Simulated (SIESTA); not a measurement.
Input and output of a self-consistent single point for Be₃N₂ (P1, 5 atoms in the cell) (SIESTA).

Level of theory: GGA PBEsol, numerical atomic orbitals TZP, PseudoDojo PBEsol standard norm-conserving potentials (rewritten from UPF to PSML) run with SIESTA 5.4.2.

The change in words: lattice scaled by 0.98. Reference geometry:
```
Be3N2
1.0
    2.81778     0.00000     0.00000
   -1.40889     2.44027     0.00000
    0.00000     0.00000     4.66702
Be N
3 2
Direct
  0.99828   0.98795   0.00348
  0.67065   0.33376   0.65075
  0.33718   0.67101   0.35160
  0.32389   0.66859   0.74468
  0.67001   0.33869   0.24950
```

Reference input (self-consistent single point, DFT, GGA PBEsol, numerical atomic orbitals TZP, PseudoDojo PBEsol standard norm-conserving potentials (rewritten from UPF to PSML)): XC.functional = GGA; XC.authors = PBEsol; potentials = PseudoDojo PBEsol standard; PAO.BasisSize = TZP; PAO.EnergyShift = 0.01 Ry; MeshCutoff = 400 Ry; kgrid.MonkhorstPack = 11 11 6; OccupationFunction = FD; ElectronicTemperature = 10 K; PAO.Polarization.NonPerturbative = true; MaxSCFIterations = 150; SCF.Mixer.Method = Pulay. This run's input differs from it in these lines:

```diff
@@ -12,5 +12,5 @@
 %block LatticeVectors
-     2.817780000    0.000000000    0.000000000
-    -1.408890000    2.440269000    0.000000000
-     0.000000000    0.000000000    4.667020000
+     2.761424000    0.000000000    0.000000000
+    -1.380712000    2.391464000    0.000000000
+     0.000000000    0.000000000    4.573680000
 %endblock LatticeVectors
@@ -18,7 +18,7 @@
 %block AtomicCoordinatesAndAtomicSpecies
-     0.022912754   -0.055577076    0.030673837  1
-     2.682496183    1.539105018    5.739226613  1
-     0.008881821    3.094340854    3.100897390  1
-    -0.055407544    3.083167335    6.567587783  2
-     2.665949266    1.561844029    2.200402432  2
+     0.022454496   -0.054465543    0.030060363  1
+     2.628845879    1.508323158    5.624442573  1
+     0.008704183    3.032454519    3.038879708  1
+    -0.054299386    3.021504468    6.436236591  2
+     2.612629902    1.530607392    2.156394572  2
 %endblock AtomicCoordinatesAndAtomicSpecies
```

The program printed (abridged):

```
        iscf     Eharris(eV)        E_KS(eV)     FreeEng(eV)     dDmax    Ef(eV) dHmax(eV)
   scf:    1    -1639.411125    -1698.393288    -1698.393288  1.118280-10.797849  3.136923
   scf:    2    -1699.514575    -1699.033655    -1699.033655  0.093602-10.649215  1.485978
   scf:    3    -1699.218552    -1699.164238    -1699.164238  0.062095-10.886765  0.573625
   scf:    4    -1699.172933    -1699.169292    -1699.169292  0.048452-10.732523  0.109225
   scf:    5    -1699.170025    -1699.169792    -1699.169792  0.003880-10.745456  0.050572
   scf:    6    -1699.169889    -1699.169846    -1699.169846  0.004614-10.729284  0.011280
   scf:    7    -1699.169849    -1699.169849    -1699.169849  0.001568-10.724195  0.008972
   scf:    8    -1699.169852    -1699.169851    -1699.169851  0.000299-10.721386  0.000533
   scf:    9    -1699.169851    -1699.169851    -1699.169851  0.000037-10.721537  0.000378
SCF Convergence by DM+H criterion
max |DM_out - DM_in|         :     0.0000373798
max |H_out - H_in|      (eV) :     0.0003777160
SCF cycle converged after 9 iterations

Using DM_out to compute the final energy and forces

siesta: E_KS(eV) =            -1699.1699

siesta: E_KS - E_eggbox =     -1699.1699

siesta: Atomic forces (eV/Ang):
     1    0.010531    0.039239   -0.128728
     2   -0.617588   -0.002952   -0.086219
     3   -0.086120   -0.063790    0.059885
     4    0.677605    0.069523    0.370913
     5   -0.005961   -0.047841   -0.206925
   Tot   -0.021532   -0.005822    0.008926
   Max    0.677605
   Res    0.266940    sqrt( Sum f_i^2 / 3N )
   Max    0.677605    constrained

Stress tensor Voigt[x,y,z,yz,xz,xy] (kbar):     -143.53     -139.01      -92.28       -4.53      -17.71      -20.79
   [... lines left out ...]
siesta: FreeEng =     -1699.169851
siesta: Cell volume =         30.203879 Ang**3
siesta:         124.93808690        125.90398180  kBar
   [... lines left out ...]
             -0.366   0.832   0.793   0.818   0.024   0.012   0.026   0.011

              0.025

mulliken: Qtot =       22.000

Mulliken Atomic Populations:
Atom #   charge [q] valence [e]  Species
     1     0.468723    3.531277  Be
     2     0.248725    3.751275  Be
     3     0.238938    3.761062  Be
     4    -0.467352    5.467352  N
     5    -0.489035    5.489035  N
 Total     0.000000
```

The run converged in 9 iterations. Against the reference run the free energy goes up by 10.8 meV/atom, the pressure goes from -2.60 to 12.49 GPa, the largest force goes from 0.560 to 0.776 eV/Å and the gap on the mesh goes from 4.240 to 4.417 eV.

The starting cell comes from a database of computed structures (which also holds hypothetical and non-ambient phases and stackings), without a prior relaxation at this level. Its atoms were displaced at random from the sites of space group no. 164. For this run, on top of that: lattice scaled by 0.98. Values carry the incompleteness of an atom-centred basis. With a pressure of about 12 GPa the cell is away from its equilibrium volume at this level.

Cost on one core of a shared machine: roughly 50 s.
